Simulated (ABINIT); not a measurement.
ABINIT 10.0.3, DFT, PBE, plane waves, JTH v2.0 PBE PAW: ZrRu (from the phase in space group 221, mp-214), 2 atoms. Basis and mesh were picked for this test and aren't claimed converged.

```json
{
 "cell": "3.26, 3.26, 3.26 Å; 90, 90, 90°",
 "task": "scf",
 "ecut": "15 Ha",
 "pawecutdg": "30 Ha",
 "nband": "24",
 "k mesh (ngkpt)": "6×6×6",
 "shiftk": "0×0×0",
 "nstep": "100",
 "tolvrs": "1e-09",
 "occopt": "3",
 "tsmear": "0.005 Ha",
 "prtwf": "0",
 "prtden": "0",
 "paral_kgb": "1",
 "ranks over k-points and spins (np_spkpt)": "2",
 "ranks over bands (npband)": "1",
 "ranks over FFT planes (npfft)": "1",
 "bands a rank in one block (bandpp)": "24",
 "wfoptalg": "114",
 "nline": "4 (default)",
 "kptopt": "1 (default)",
 "k-points after symmetry": "20",
 "bands": "24",
 "symmetry_operations": "48"
}
```

Settings of this run: iscf = 17, iprcel = 0, diemix = 0.2, diemac = 1e+06, npulayit = 7, dielng = 1.07748; 2 ranks.

| iteration | deltaE (Ha) | residm | nres2 |
|---|---|---|---|
| 1 | -1.433E+02 | 8.581E-05 | 4.919E+00 |
| 2 | 1.371E-02 | 9.641E-06 | 2.786E+00 |
| 3 | 1.901E-02 | 1.128E-04 | 2.374E-01 |
| 4 | 5.081E-04 | 1.086E-04 | 8.823E-02 |
| 5 | -1.333E-04 | 2.352E-05 | 3.784E-03 |
| 6 | 1.272E-05 | 7.554E-05 | 7.179E-04 |
| 7 | 8.932E-07 | 3.768E-06 | 2.400E-04 |
| 8 | 2.050E-08 | 5.123E-07 | 4.692E-05 |
| 9 | -3.145E-07 | 3.674E-07 | 6.744E-06 |
| 10 | -2.064E-07 | 1.159E-07 | 3.847E-06 |
| 11 | -1.332E-07 | 4.900E-08 | 2.373E-06 |
| 12 | -8.589E-08 | 1.192E-08 | 1.520E-06 |
| 13 | -5.565E-08 | 7.275E-09 | 9.686E-07 |
| 14 | -3.506E-08 | 2.522E-09 | 6.202E-07 |
| 15 | -2.240E-08 | 4.226E-10 | 3.975E-07 |
| 16 | -1.429E-08 | 2.933E-10 | 2.551E-07 |
| 17 | -9.116E-09 | 1.068E-10 | 1.638E-07 |
| 18 | -5.839E-09 | 2.559E-11 | 1.050E-07 |
| 19 | -3.737E-09 | 5.080E-12 | 6.753E-08 |
| 20 | -2.396E-09 | 4.276E-12 | 4.322E-08 |
| 21 | -1.563E-09 | 1.079E-12 | 2.765E-08 |
| 22 | -9.630E-10 | 5.994E-13 | 1.763E-08 |
| 23 | -6.231E-10 | 1.933E-13 | 1.135E-08 |
| 24 | -3.927E-10 | 4.806E-14 | 7.319E-09 |
| 25 | -2.337E-10 | 2.003E-14 | 4.595E-09 |
| 26 | -1.700E-10 | 8.491E-15 | 2.928E-09 |
| 27 | -1.048E-10 | 1.630E-15 | 1.883E-09 |
| 28 | -5.676E-11 | 8.937E-16 | 1.205E-09 |
| 29 | -3.843E-11 | 3.459E-16 | 7.761E-10 |

It converged after 29 SCF iterations.

### Question
Which change of one setting makes this cycle converge in far fewer steps?

### Answer
This is not unique; one that fits is diemix = 0.7 (default) (9 SCF iterations) or diemix = 1 (9 SCF iterations), all else kept. The other changes of this size gave: diemix = 0.4 (14). The first change moves the result by: energy under 0.001 meV/atom, pressure under 0.001 GPa. Counts are of single runs.
